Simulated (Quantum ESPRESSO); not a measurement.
**A self-consistent single point of Nb2O3 (C2/m, 10 atoms in the cell) with Quantum ESPRESSO**

Level of theory: PBEsol, GBRV 1.5 ultrasoft (PBESOL) pseudopotentials (plane waves; Quantum ESPRESSO).

Input as run:

```fortran
&CONTROL
 calculation = 'scf',
 prefix = 'scf',
 outdir = './tmp',
 pseudo_dir = './',
 tprnfor = .true.,
 tstress = .true.,
/
&SYSTEM
 ibrav = 0,
 celldm(1) = 11.50318703,
 nat = 10,
 ntyp = 2,
 ecutwfc = 40,
 ecutrho = 320,
 occupations = 'smearing',
 smearing = 'cold',
 degauss = 0.0036749,
/
&ELECTRONS
 conv_thr = 1e-10,
 mixing_beta = 0.3,
/
ATOMIC_SPECIES
Nb    92.9064  nb_pbesol_v1.uspp.F.UPF
O     15.9990  o_pbesol_v1.2.uspp.F.UPF
ATOMIC_POSITIONS {crystal}
Nb    0.16301000    0.16301000    0.84537000
Nb    0.83699000    0.83699000    0.15463000
Nb    0.34037000    0.34037000    0.64228000
Nb    0.65963000    0.65963000    0.35772000
O     0.13851000    0.13851000    0.55348000
O     0.86149000    0.86149000    0.44652000
O     0.18978000    0.18978000    0.15321000
O     0.81022000    0.81022000    0.84679000
O     0.47376000    0.47376000    0.20621000
O     0.52624000    0.52624000    0.79379000
K_POINTS {automatic}
8 8 3  0 0 0
CELL_PARAMETERS {alat}
   0.97178855    -0.23585380     0.00000000
   0.97178855     0.23585380     0.00000000
  -0.47356131     0.00000000     1.15289014
```

Output (repeated stretches shortened):

```
     Message from routine setup:
     using ibrav=0 with symmetry is DISCOURAGED, use correct ibrav instead
     G-vector sticks info
     --------------------
     sticks:   dense  smooth     PW     G-vecs:    dense   smooth      PW
     Sum        1549     767    269                77785    27471    5425

     bravais-lattice index     =            0
     lattice parameter (alat)  =      11.5032  a.u.
     unit-cell volume          =     804.4279 (a.u.)^3
     number of atoms/cell      =           10
     number of atomic types    =            2
     number of electrons       =        88.00
     number of Kohn-Sham states=           53
     kinetic-energy cutoff     =      40.0000  Ry
     charge density cutoff     =     320.0000  Ry
     scf convergence threshold =      1.0E-10
     mixing beta               =       0.3000
     number of iterations used =            8  plain     mixing
     Exchange-correlation= SLA  PW   PSX  PSC
                           (   1   4  10   8   0   0   0)

     crystal axes: (cart. coord. in units of alat)
               a(1) = (   0.971789  -0.235854   0.000000 )
               a(2) = (   0.971789   0.235854   0.000000 )
               a(3) = (  -0.473561   0.000000   1.152890 )

     reciprocal axes: (cart. coord. in units 2 pi/alat)
               b(1) = (  0.514515 -2.119957  0.211342 )
               b(2) = (  0.514515  2.119957  0.211342 )
               b(3) = ( -0.000000  0.000000  0.867385 )

     ./nb_pbesol_v1.uspp.F.UPF
     Pseudo is Ultrasoft + core correction, Zval = 13.0
     Using radial grid of  887 points,  6 beta functions with:
     Q(r) pseudized with  6 coefficients,  rinner =    1.000   1.000   1.000
                                                       1.000   1.000

     ./o_pbesol_v1.2.uspp.F.UPF
     Pseudo is Ultrasoft + core correction, Zval =  6.0
     Using radial grid of  737 points,  5 beta functions with:
     Q(r) pseudized with  8 coefficients,  rinner =    0.900   0.900   0.900
                                                       0.900   0.900

     atomic species   valence    mass     pseudopotential
     Nb               13.00    92.90640     Nb( 1.00)
     O                 6.00    15.99900     O ( 1.00)

      4 Sym. Ops., with inversion, found

   Cartesian axes

     site n.     atom                  positions (alat units)
         1        Nb     tau(   1) = (  -0.0835120   0.0000000   0.9746187  )
         2        Nb     tau(   2) = (   1.5535278   0.0000000   0.1782714  )
         3        Nb     tau(   3) = (   0.3573764   0.0000000   0.7404783  )
         4        Nb     tau(   4) = (   1.1126394   0.0000000   0.4124119  )
         5        O      tau(   5) = (   0.0070982   0.0000000   0.6381016  )
         6        O      tau(   6) = (   1.4629176   0.0000000   0.5147885  )
         7        O      tau(   7) = (   0.2962977   0.0000000   0.1766343  )
         8        O      tau(   8) = (   1.1737181   0.0000000   0.9762558  )
         9        O      tau(   9) = (   0.8231360   0.0000000   0.2377375  )
        10        O      tau(  10) = (   0.6468798   0.0000000   0.9151527  )

     number of k points=    57  Marzari-Vanderbilt smearing, width (Ry)=  0.0037
                       cart. coord. in units 2pi/alat
        k(    1) = (   0.0000000   0.0000000   0.0000000), wk =   0.0104167
        k(    2) = (   0.0000000   0.0000000   0.2891284), wk =   0.0208333
        k(    3) = (   0.0643144   0.2649947   0.0264178), wk =   0.0416667
   [... 54 lines left out ...]

     Dense  grid:    77785 G-vectors     FFT dimensions: (  72,  72,  81)

     Smooth grid:    27471 G-vectors     FFT dimensions: (  48,  48,  60)

     Initial potential from superposition of free atoms

     starting charge      87.9901, renormalised to      88.0000

     Self-consistent Calculation

     iteration #  1     ecut=    40.00 Ry     beta= 0.30
     Davidson diagonalization with overlap
     ethr =  1.00E-02,  avg # of iterations =  2.0

     total energy              =    -665.20055186 Ry
     estimated scf accuracy    <       3.74983415 Ry

     iteration #  2     ecut=    40.00 Ry     beta= 0.30
     Davidson diagonalization with overlap
     ethr =  4.26E-03,  avg # of iterations =  2.0

     total energy              =    -665.88791554 Ry
     estimated scf accuracy    <       0.13314597 Ry

     iteration #  3     ecut=    40.00 Ry     beta= 0.30
     Davidson diagonalization with overlap
     ethr =  1.51E-04,  avg # of iterations =  7.0

     total energy              =    -665.89348014 Ry
     estimated scf accuracy    <       0.06970741 Ry

   [... 11 blocks of this kind left out ...]

     iteration # 15     ecut=    40.00 Ry     beta= 0.30
     Davidson diagonalization with overlap
     ethr =  1.59E-12,  avg # of iterations =  2.5

     total energy              =    -665.90893762 Ry
     estimated scf accuracy    <          6.4E-10 Ry

     iteration # 16     ecut=    40.00 Ry     beta= 0.30
     Davidson diagonalization with overlap
     ethr =  7.30E-13,  avg # of iterations =  2.0

     End of self-consistent calculation

          k = 0.0000 0.0000 0.0000 (  3449 PWs)   bands (ev):

   -41.7896 -41.7265 -41.6716 -41.5829 -18.3447 -18.2971 -18.2919 -17.9946
   -17.7887 -17.6521 -17.5700 -17.4501 -17.4437 -17.4178 -17.2723 -17.2151
    -6.1021  -5.6221  -5.0798  -4.8646  -4.3855  -4.3486   6.0430   6.2835
     7.0242   7.6373   8.0177   8.1059   8.4521   8.4813   8.7730   8.8522
     9.0033   9.6367   9.8447  10.0516  10.2739  10.7195  10.7483  10.7883
    11.6748  12.0888  12.3235  13.4776  14.4170  14.6745  15.1887  15.4016
    16.4149  16.6213  16.9257  17.1263  17.4079

          k = 0.0000 0.0000 0.2891 (  3457 PWs)   bands (ev):

   -41.7860 -41.7349 -41.6658 -41.5839 -18.3405 -18.2888 -18.2369 -18.0951
   -17.7448 -17.6804 -17.5524 -17.4469 -17.4430 -17.4262 -17.2706 -17.2155
    -5.9212  -5.6176  -5.1729  -4.9987  -4.3740  -4.3546   6.4707   6.5901
     6.9975   7.6134   7.7917   7.9192   8.1869   8.5583   8.5588   8.7570
     9.1886   9.5512   9.8014  10.1308  10.2492  10.3014  10.6443  10.6945
    11.8953  11.9872  12.9289  13.5319  14.4623  14.8973  14.9750  15.2516
    16.7032  16.8094  16.9750  17.0657  17.3024

   [... 55 blocks of this kind left out ...]

     the Fermi energy is    14.1599 ev

!    total energy              =    -665.90893762 Ry
     estimated scf accuracy    <          6.8E-11 Ry
     smearing contrib. (-TS)   =      -0.00003175 Ry
     internal energy E=F+TS    =    -665.90890587 Ry

     The total energy is F=E-TS. E is the sum of the following terms:
     one-electron contribution =    -165.24734044 Ry
     hartree contribution      =     132.38511254 Ry
     xc contribution           =    -116.38464803 Ry
     ewald contribution        =    -516.66202994 Ry

     convergence has been achieved in  16 iterations

     Forces acting on atoms (cartesian axes, Ry/au):

     atom    1 type  1   force =     0.00201942    0.00000000   -0.00579271
     atom    2 type  1   force =    -0.00201942    0.00000000    0.00579271
     atom    3 type  1   force =    -0.00428551    0.00000000   -0.00255176
     atom    4 type  1   force =     0.00428551    0.00000000    0.00255176
     atom    5 type  2   force =     0.01768559    0.00000000    0.00117161
     atom    6 type  2   force =    -0.01768559    0.00000000   -0.00117161
     atom    7 type  2   force =     0.00882236    0.00000000    0.00332191
     atom    8 type  2   force =    -0.00882236    0.00000000   -0.00332191
     atom    9 type  2   force =    -0.00773802    0.00000000    0.00336122
     atom   10 type  2   force =     0.00773802    0.00000000   -0.00336122

     Total force =     0.032763     Total SCF correction =     0.000014

          total   stress  (Ry/bohr**3)                   (kbar)     P=     -126.56
  -0.00091647   0.00000000   0.00001439         -134.82        0.00        2.12
   0.00000000  -0.00084680   0.00000000            0.00     -124.57        0.00
   0.00001439   0.00000000  -0.00081768            2.12        0.00     -120.29

   JOB DONE.
```

The run converged in 16 iterations.

The starting cell comes from a database of computed structures (which also holds hypothetical and non-ambient phases and stackings), without a prior relaxation at this level. Spin polarisation is off. The pressure of about -13 GPa mixes two things that this single run can't separate: a cell away from its equilibrium volume at this level, and the Pulay stress of a finite cutoff (40 Ry, not tested for convergence of the stress).

Cost on one core of a shared machine: roughly 8 min.
